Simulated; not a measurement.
# How the smallest direct gap on the k points sampled of WS2 (P6₃/mmc, No. 194, 2H stacking, the 6-atom cell doubled along c to 12 atoms; start mp-1028441) moves with the method

No measured value is used here.

```json
[
 {"level (code)": "LDA", "value (eV)": "1.81"},
 {"level (code)": "PBEsol+SOC", "value (eV)": "1.63"},
 {"level (code)": "r²SCAN+SOC", "value (eV)": "___"},
 {"level (code)": "dielectric-dependent PBEsol hybrid", "value (eV)": "___"},
 {"level (code)": "HSE06+SOC", "value (eV)": "2.11"},
 {"level (code)": "PBE0", "value (eV)": "2.95"}
]
```

What belongs in the gaps?


- r²SCAN+SOC, value (eV): 1.77
- dielectric-dependent PBEsol hybrid, value (eV): 2.20

At these levels the smallest gap is indirect and lower: LDA 0.81, PBEsol+SOC 0.79, r²SCAN+SOC 0.94, dielectric-dependent PBEsol hybrid 1.22, HSE06+SOC 1.34, PBE0 2.05 eV. Computed values are for a static lattice. Levels without +SOC have no spin–orbit coupling; where heavier elements are present it shifts gaps, mostly down, and can invert bands. The crystal itself was run without spin with LDA, dielectric-dependent PBEsol hybrid, PBE0; a magnetic state was not tried in these runs. The dielectric-dependent PBEsol hybrid took an exact-exchange fraction of 0.085 (1/ε∞ as computed). Values are at the PBE-D3(BJ) cell. Doubling the cell folds the bands along c, so a gap counted as direct here may join states at different heights along c in the zone of the 6-atom cell. Cutoffs and k meshes differ between the levels. The program's density-functional and Hartree–Fock values are scalar-relativistic unless marked +SOC, with PAW data made under PBE.

A start named mp-… is a Materials Project structure, which need not be a measured phase.
